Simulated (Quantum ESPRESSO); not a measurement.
Worked example: self-consistent single point of Y (P6_3/mmc, 2 atoms in the cell) in Quantum ESPRESSO.

Level of theory: PBEsol, PSlibrary ultrasoft (PBE) pseudopotentials (plane waves; Quantum ESPRESSO).

```xyz
2
Lattice="3.6644 0.0000 0.0000 -1.8322 3.1735 0.0000 0.0000 0.0000 5.9144" Properties=species:S:1:pos:R:3 pbc="T T T"
Y      0.0000     2.1157     1.4786
Y      1.8322     1.0578     4.4358
```
Moments meant for the start (each program seeds them in its own way; μB, in the order of the atoms Y Y): 1.0 1.0.

Reference input (self-consistent single point, DFT, PBEsol, plane waves, PSlibrary ultrasoft (PBE) pseudopotentials): ecutwfc = 45 Ry; ecutrho = 315 Ry; occupations = smearing; smearing = gauss; degauss = 0.0073499 Ry; nspin = 2; input_dft = pbesol; potentials = {Y: Y.pbe-spn-rrkjus_psl.1.0.0.UPF}; K_POINTS = automatic 8 8 5 0 0 0; conv_thr = 1e-10 Ry; mixing_beta = 0.2. This run's input differs from it in these lines:

```diff
@@ -24,2 +24,3 @@
   mixing_beta = 0.2,
+  tqr = .true.,
 /
```

Output (repeated stretches shortened):

```
     Self-consistent Calculation

     iteration #  1     ecut=    45.00 Ry     beta= 0.20

     Threshold (ethr) on eigenvalues was too large:
     Diagonalizing with lowered threshold

     total energy              =    -166.64329709 Ry
     estimated scf accuracy    <       0.02528418 Ry

     total magnetization       =     0.90 Bohr mag/cell
     absolute magnetization    =     0.90 Bohr mag/cell

     iteration #  2     ecut=    45.00 Ry     beta= 0.20

     total energy              =    -166.64864484 Ry
     estimated scf accuracy    <       0.01449140 Ry

     total magnetization       =     0.88 Bohr mag/cell
   [... lines left out ...]
     absolute magnetization    =     0.83 Bohr mag/cell

   [... 9 blocks of this kind left out ...]

     iteration # 13     ecut=    45.00 Ry     beta= 0.20

     total energy              =    -166.65172016 Ry
     estimated scf accuracy    <       0.00000004 Ry

     total magnetization       =     0.79 Bohr mag/cell
     absolute magnetization    =     0.79 Bohr mag/cell

     iteration # 14     ecut=    45.00 Ry     beta= 0.20

     Magnetic moment per site  (integrated on atomic sphere of radius R)
     atom   1 (R=0.409)  charge=  9.5953  magn=  0.2396
     atom   2 (R=0.409)  charge=  9.5953  magn=  0.2396
     End of self-consistent calculation

     the Fermi energy is     8.9197 ev

!    total energy              =    -166.65172024 Ry
     estimated scf accuracy    <          9.0E-11 Ry
     smearing contrib. (-TS)   =      -0.00136232 Ry
     internal energy E=F+TS    =    -166.65035792 Ry

     total magnetization       =     0.80 Bohr mag/cell
     absolute magnetization    =     0.80 Bohr mag/cell

     convergence has been achieved in  14 iterations

     Forces acting on atoms (cartesian axes, Ry/au):

     atom    1 type  1   force =     0.00000000    0.00000000    0.00000000
     atom    2 type  1   force =     0.00000000   -0.00000000    0.00000000

     Total force =     0.000000     Total SCF correction =     0.000000

          total   stress  (Ry/bohr**3)                   (kbar)     P=      -31.42
  -0.00017917   0.00000000   0.00000000          -26.36        0.00        0.00
   0.00000000  -0.00017917  -0.00000000            0.00      -26.36       -0.00
   0.00000000  -0.00000000  -0.00028253            0.00       -0.00      -41.56

   JOB DONE.
```

The run converged in 14 iterations. Against the reference run the free energy stays essentially unchanged (within 1 meV/atom), the pressure goes from -3.41 to -3.14 GPa and the size of the net moment stays at 0.40 μB/atom.

The starting cell comes from a database of computed structures (which also holds hypothetical and non-ambient phases and stackings), without a prior relaxation at this level. Its lattice was rescaled by a random factor within 2.5 % of one. The moments fell from 1.0 to 0.40 μB/atom and the run ended ferromagnetic, whereas real yttrium is a paramagnet without ordered moments; no non-magnetic run was made to compare energies. With a pressure of about -3 GPa the cell is away from its equilibrium volume at this level.

Cost on one core of a shared machine: roughly 60 s.
